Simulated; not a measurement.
zinc blende BeTe, (111) cell, strained to ZnS (held in plane at the lattice of ZnS): strain -3.89 and -3.89 % in plane, +1.57 % along the normal after relaxing.

```yaml
crystal:
  lattice:
    - [3.84922, 0.00000, 0.00000]
    - [-1.92461, 3.33352, 0.00000]
    - [0.00000, 0.00000, 9.96373]
  atoms:
    - { symbol: Be, position: [0.00000, 0.00000, 0.00234] }
    - { symbol: Te, position: [0.00000, 0.00000, 0.24766] }
    - { symbol: Be, position: [0.33333, 0.66667, 0.33567] }
    - { symbol: Te, position: [0.33333, 0.66667, 0.58100] }
    - { symbol: Be, position: [0.66667, 0.33333, 0.66900] }
    - { symbol: Te, position: [0.66667, 0.33333, 0.91433] }
```

Values marked by level come from PBE (plane waves to 420 eV, PAW); r2SCAN (plane waves to 500 eV, PAW); HSE06 (plane waves to 420 eV, PAW). Geometries and values that name no level are of the first. No spin–orbit coupling; with elements this heavy it can move edges by tenths of an eV. Its k-point mesh 9×9×3, Fermi–Dirac width 0.01 eV. HSE06 ran on meshes of its own (6×6×2); its edges and gaps are taken over the mesh and over extra points off it, mostly where PBE has its edges.

All levels ran on one geometry.

```
level    mesh  gap (eV)  valence edge over the mean potential (eV)  conduction edge (eV)
------  -----  --------  -----------------------------------------  --------------------
PBE     9×9×3      1.61                                       1.58                  3.18
r2SCAN  9×9×3      1.94                                       1.43                  3.37
HSE06   6×6×2      2.26                                       1.14                  3.40
```
